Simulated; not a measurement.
We consider NiAs-type NiAs, described by PBEsol (PAW).

Numerical settings: plane-wave cutoff 520 eV, 18×18×12 k mesh (along the axes of the cell as run), Fermi–Dirac smearing 0.05 eV, no spin polarisation, scalar-relativistic PAW data made under PBE.

Shape and atoms are relaxed at each volume.

Pressure at four volumes; x = ln(V/13.865 Å³). One pressure is withheld.

| V (Å³/atom) | x | P (GPa) |
|---|---|---|
| 13.310 | -0.0409 | 6.94 |
| 13.865 | 0.0000 | 0.00 |
| 14.142 | 0.0198 | -2.90 |
| 14.420 | 0.0392 | ? |

Task: Pass a parabola P(x) through the three rows shown, estimate the bulk modulus and its pressure derivative near zero pressure, and predict the withheld pressure.

Result: Slopes between the rows: (0.00 − (6.94))/(0.0000 − (-0.0409)) = -169.68 and (-2.90 − (0.00))/(0.0198 − (0.0000)) = -146.46 GPa. Their difference over the span 0.0607 is c = 23.22/0.0607 = 382.5 GPa, so P(x) = 6.94 + (-169.68)(x − (-0.0409)) + 382.5 (x − (-0.0409))(x − (0.0000)). At the middle row B = −dP/dx = −[-169.68 + 382.5 × 0.0409] = 154.0 GPa, and B′ = dB/dP = 2c/B = 5.0. At x = 0.0392 the parabola gives -5.45 GPa; the run gives -5.49 GPa. The Birch–Murnaghan fit to the energies at all volumes has B0 = 154 GPa and B′ = 4.8.

The program is a quantum-chemistry and plane-wave code.
